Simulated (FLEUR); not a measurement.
FLEUR is run on Sc (P6_3/mmc, 4 atoms in the cell), and the run fails. The aim is a self-consistent single point with DFT, PBEsol, all-electron FLAPW (FLEUR), scalar-relativistic valence.

Cell that was meant: a = 3.2669 Å, b = 3.2669 Å, c = 10.5111 Å, α = 90.00°, β = 90.00°, γ = 120.00°.

Part of the input:

```xml
         <xi:include xmlns:xi="http://www.w3.org/2001/XInclude" href="kpts.xml"> </xi:include>
      </bzIntegration>
      <!-- symmetry operations included here -->
      <xi:include xmlns:xi="http://www.w3.org/2001/XInclude" href="symmetry.xml"> </xi:include>
      <bulkLattice scale="1.0">
         <bravaisMatrix>
            <row-1>    6.1734546724000001     0.0000002082000000     0.0000000000000000</row-1>
```

Output (repeated stretches shortened):

```
I/O warning : failed to load "symmetry.xml": No such file or directory
inp.xml:24: element include: XInclude error : could not load symmetry.xml, and no fallback was found
inp.xml:25: Schemas validity error : Element 'bulkLattice': This element is not expected. Expected is ( symmetryOperations ).
      Welcome to FLEUR        (www.flapw.de)
      MaX-Release 8.1          (www.max-centre.eu)
**************FLEUR-Error*****************
Error message: XML document cannot be validated against Schema.
Error occurred in subroutine: xml%ValidateDoc
Hint: If there are no details listed above this message use 'xmllint --xinclude --schema FleurInputSchema.xsd inp.xml'.
Error from PE:0/1
 Last known location:
```

**Question.** Read the log: what does the program object to, and what is the fix?

**Answer.** The fault is a file of symmetry operations that cannot be found (inp.xml includes symmetry.xml, which is not in the folder). Without it the required element symmetryOperations is missing, so the input fails the schema check. To fix it, correct the name or place the file. The program stopped before any SCF iteration.

An input that runs soundly differs in these lines (not the only fix; some lines may just follow from the change or write a value another way):
```diff
-      <xi:include xmlns:xi="http://www.w3.org/2001/XInclude" href="symmetry.xml"> </xi:include>
+      <xi:include xmlns:xi="http://www.w3.org/2001/XInclude" href="sym.xml"> </xi:include>
```

With that input, the run converged in 14 iterations: free energy E − TS -83085.2685 eV; Fermi level (on the code's own zero) 6.26 eV (DFT, PBEsol, all-electron FLAPW (FLEUR), scalar-relativistic valence).

On the sound input: the starting cell was generated: these elements placed on a structure prototype, without a prior relaxation; it need not be a known phase or ordering of this composition. Its lattice was rescaled by a random factor within 2.5 % of one. Values depend on the basis (sphere radii, cutoffs, local orbitals), which need not be converged.
